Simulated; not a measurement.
Rb₂Te (Fm-3m, No. 225, 3 atoms in the cell; start mp-441) was calculated with PBEsol (PAW).

Run with plane-wave cutoff 520 eV, 8×8×8 k mesh, Fermi–Dirac smearing 0.01 eV, scalar-relativistic PAW data made under PBE.

Cell (relaxed with PBEsol):

```cif
data_Rb2Te
_chemical_formula_sum 'Rb2 Te1'
_space_group_name_H-M_alt 'P 1'
_space_group_IT_number 1
_cell_length_a 5.96283
_cell_length_b 5.96283
_cell_length_c 5.96283
_cell_angle_alpha 60.000
_cell_angle_beta 60.000
_cell_angle_gamma 60.000
loop_
_space_group_symop_operation_xyz
  'x, y, z'
loop_
_atom_site_label
_atom_site_type_symbol
_atom_site_fract_x
_atom_site_fract_y
_atom_site_fract_z
_atom_site_occupancy
Rb1 Rb 0.25000 0.25000 0.25000 1
Rb2 Rb 0.75000 0.75000 0.75000 1
Te1 Te 0.00000 0.00000 0.00000 1
```

Task: Predict the band gap and smallest direct gap on the k points sampled.

Result: 
- band gap: 1.90 eV
- smallest direct gap on the k points sampled: 2.14 eV

Spin–orbit coupling is not included; with these elements it can move the gap by several tenths of an eV or more.

Static lattice: no zero-point or thermal effects.

Computing time: around 16 core-seconds (rough).

A start named mp-… is a Materials Project structure, which need not be a measured phase.
